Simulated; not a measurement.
**Input and output of a self-consistent single point for InAgSe₂ (I-42d, 8 atoms in the cell) (unnamed code)**

Method: PBE (plane waves, PAW; the unnamed code).

This input was run:

Unnamed-code input:
```yaml
crystal:
  lattice:
    - [-3.02184200, 3.02184200, 5.87316600]
    - [3.02184200, -3.02184200, 5.87316600]
    - [3.02184200, 3.02184200, -5.87316600]
  atoms:
    - { symbol: In, position: [0.25000000, 0.75000000, 0.50000000] }
    - { symbol: In, position: [0.50000000, 0.50000000, 0.00000000] }
    - { symbol: Ag, position: [0.00000000, 0.00000000, 0.00000000] }
    - { symbol: Ag, position: [0.75000000, 0.25000000, 0.50000000] }
    - { symbol: Se, position: [0.61885000, 0.62500000, 0.49385000] }
    - { symbol: Se, position: [0.37500000, 0.86885000, 0.99385000] }
    - { symbol: Se, position: [0.13115000, 0.12500000, 0.50615000] }
    - { symbol: Se, position: [0.87500000, 0.38115000, 0.00615000] }
basis:
  ecutwfc: 420.0
kpoints:
  mp_grid: { grid: [4, 4, 4] }
hamiltonian:
  xc: pbe
  pseudopotentials: { kind: paw }
scf:
  occupations: { method: cold, width: 0.05 }
output:
  forces: true
  eigenvalues: true
  stress: true
```

Log, with long lists cut:

```
WARN dft: RAYON_NUM_THREADS=1 ignored (pool sized by the plan → 1); use --threads N
Pseudopotentials: kind: paw
Pseudopotential: In, paw, valence charge 13
Pseudopotential: Ag, paw, valence charge 19
Pseudopotential: Se, paw, valence charge 16
Crystal: 8 atoms, lattice volume = 214.524 Å³
Basis set: ecut = 420 eV, 4219 PW (Γ), exchange–correlation on 100×100×100 points (8 copies of the dense FFT grid, shifted against one another)
Bands: 77, of which v1, the nominal top of the filled ones, is band 64 counted from 1 (63 counted from 0)
Symmetry: 8 space group operations
Space group: I-42d (ITA 122), of the structure as read, at distance tolerance 6.0e-5 Å
k-points: 13 of 64 (time reversal used)
Initial density: superposition of atomic densities (neutral atoms: chi_scale 0, normalization atom), corrected by the library's trained network
Initial wavefunctions: pseudopotential atomic-orbital guess
Eigensolver: davidson
Functional: x = pbe(κ = 0.804, μ = 0.2195149727645171), c = pbe(β = 0.06672455060314922)
SCF iter   1: F=—  HF=-48256.268825 eV  |F-HF|=—  |Δ(HF+E_count)|=         —  Δρ=6.68e-4  dr2=1.29e-3  ethr=1.77e-3  ⟨swp⟩=6.0  Hψ=3478  notcnv=0  defer=5
all-band conjugate gradients solve this SCF's bands
preconditioner: auto → Resta (q_TF=auto, 2.503 Å⁻¹)
SCF iter   2: F=—  HF=-48256.271522 eV  |F-HF|=—  |Δ(HF+E_count)|=   2.70e-3  S|Δr|=    0.00e0  Δρ=3.77e-4  dr2=2.36e-4  ethr=1.01e-6  ⟨swp⟩=3.0  Hψ=2160  notcnv=0  defer=36
SCF iter   3: F=—  HF=-48256.271680 eV  |F-HF|=—  |Δ(HF+E_count)|=   1.58e-4  S|Δr|=    0.00e0  Δρ=1.54e-4  dr2=4.88e-5  ethr=1.84e-7  ⟨swp⟩=2.0  Hψ=1721  notcnv=0  defer=36
SCF iter   4: F=—  HF=-48256.271694 eV  |F-HF|=—  |Δ(HF+E_count)|=   1.45e-5  S|Δr|=    0.00e0  Δρ=4.56e-5  dr2=4.22e-6  ethr=3.82e-8  ⟨swp⟩=2.0  Hψ=1245  notcnv=0  defer=36
SCF iter   5: F=—  HF=-48256.271703 eV  |F-HF|=—  |Δ(HF+E_count)|=   9.05e-6  S|Δr|=    0.00e0  Δρ=1.95e-5  dr2=1.08e-6  ethr=3.29e-9  ⟨swp⟩=2.0  Hψ=1253  notcnv=0  defer=36
SCF iter   6: F=-48256.271706 eV  HF=-48256.271706 eV  |F-HF|=7.08e-8  |Δ(HF+E_count)|=   2.65e-6  S|Δr|=    0.00e0  Δρ=4.68e-6  dr2=6.81e-8  ethr=7.81e-11  ⟨swp⟩=8.3  Hψ=5023  notcnv=0
SCF 1 converged in 6 iterations: F = -48256.271706 eV  dr2 = 6.81e-8
SCF converged after 6 iterations
Stability not checked (fill_not_monotonic)
Free energy (F): -48256.271706 eV
Harris-Foulkes:  -48256.271706 eV  (|F-HF|=7.08e-8)
Internal energy: -48256.271529 eV  (E = F + TS)
E sigma→0 (E₀):  -48256.271647 eV
Entropy (-TS):   -0.000178 eV (-0.022 meV/atom)
Fermi energy:    8.093471 eV
Step filling:    the computed levels leave a gap of 0.0617 eV = 1.2 smearing widths
--- Per-component energies (eV) ---
  E_band       = -2412.345762
  E_kinetic    = 2020.231032
  E_local      = -19511.558224  (includes V_loc(G=0)·N_el)
  E_nonlocal   = -1483.475965
  E_hartree    = 9092.562408
  E_xc         = -1216.556889
  E_vxc        = -1060.397462  (∫ρ·V_xc dr)
  E_paw        = -23764.889571  (= ΣΔE_a)
  E_vpaw       = -562.289721  (= ΣTr[D̂ρ^β])
  E_aug_tail   = -0.001694  (compensation charges beyond the density's cutoff)
  E_ewald      = -13392.582625
  E_smearing   = -0.000178  (= −TS)
  E_closure    = -0.000000  (closes the sum)
  Σ components = -48256.271706   (vs F -48256.271706, Δ=0.00e0)
--- Forces (eV/Å), atoms counted from 1 ---
  atom   1  In     0.00000000     0.00000000     0.00000000
  atom   2  In    -0.00000000    -0.00000000     0.00000000
  atom   3  Ag    -0.00000000    -0.00000000     0.00000000
  atom   4  Ag    -0.00000000    -0.00000000     0.00000000
  atom   5  Se     0.00000000     0.28582144     0.00000000
  atom   6  Se     0.28582144    -0.00000000    -0.00000000
  atom   7  Se     0.00000000    -0.28582144    -0.00000000
  atom   8  Se    -0.28582144    -0.00000000     0.00000000
  max |Σ_I F_I| component: 5.26e-17 eV/Å
--- Stress (GPa, compression-positive) ---
        4.421724      -0.000000      -0.000000
       -0.000000       4.421724       0.000000
       -0.000000       0.000000       4.284586
  P = ⅓ Tr σ = 4.3760 GPa (43.760 kbar)
  The stress holds the Pulay correction. Without it, at fixed plane waves, as pw.x and ABINIT print it: P = 4.3419 GPa
--- Band table (eV; the first three rows and the last of 13) ---
  k-point 0: bands = ["-82.7195", "-82.7195", "-46.2392", "-46.2388", "-46.2227", "-46.2227", "-46.2225", "-46.2225", "-39.3913", "-39.3913", "-39.3913", "-39.3913", "-39.3902", "-39.3901", "-39.3900", "-39.3900", "-39.3363", "-39.3363", "-39.3363", [...]
  k-point 1: bands = ["-82.7195", "-82.7195", "-46.2392", "-46.2389", "-46.2226", "-46.2226", "-46.2225", "-46.2225", "-39.3913", "-39.3913", "-39.3913", "-39.3913", "-39.3901", "-39.3901", "-39.3901", "-39.3900", "-39.3363", "-39.3363", "-39.3363", [...]
  k-point 2: bands = ["-82.7195", "-82.7195", "-46.2390", "-46.2390", "-46.2226", "-46.2226", "-46.2226", "-46.2226", "-39.3913", "-39.3913", "-39.3913", "-39.3913", "-39.3901", "-39.3901", "-39.3901", "-39.3901", "-39.3363", "-39.3363", "-39.3363", [...]
  k-point 12: bands = ["-82.7195", "-82.7195", "-46.2390", "-46.2390", "-46.2227", "-46.2227", "-46.2224", "-46.2224", "-39.3913", "-39.3913", "-39.3913", "-39.3913", "-39.3901", "-39.3901", "-39.3900", "-39.3900", "-39.3363", "-39.3363", [...]
```

The run converged in 6 iterations.

The starting cell comes from a database of computed structures (which also holds hypothetical and non-ambient phases and stackings), without a prior relaxation at this level. Its lattice was rescaled by a random factor within 2.5 % of one. With a pressure of about 4 GPa the cell is away from its equilibrium volume at this level. The unnamed code's pressure includes its estimate of the finite-basis (Pulay) stress. The gap of 0.0617 eV in the log is taken from the levels on the 4×4×4 mesh and is barely wider than the smearing, so it is unsure.
